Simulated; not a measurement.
Functionals compared on the (101) surface of TaP in its 1x1 cell (cut with top plane P, bottom plane P), outermost plane spacing 0.53 Å in the ideal cut, in the program (plane waves, PAW). The structure was relaxed with PBE; the other rows are single points on it, each with its references at the same level. Cutoff 420 eV. The surface energy is the mean of two unlike faces.

Model: 16-atom slab, P8Ta8, 12.0 Å thick at the start, 12x7x1 mesh, Fermi-Dirac 0.1 eV, dipole correction, all atoms relaxed; held to the part of the start's symmetry that mesh and held atoms allow; no spin, no spin-orbit, no U. These notes are the PBE run's.

```csv
functional,surface energy (J/m²),work function of the top face (eV),rough cost of the single point
PBE,2.58,4.59,–
LDA,3.02,4.84,very roughly 3.0 core-minutes
PBEsol,?,?,roughly 3 core-minutes
RPBE,2.38,4.47,around 3 core-minutes (rough)
```

Task: Fill in the missing entries.

Result: 
- PBEsol, surface energy (J/m²): 2.90
- PBEsol, work function of the top face (eV): 4.66

The program is a first-principles code.
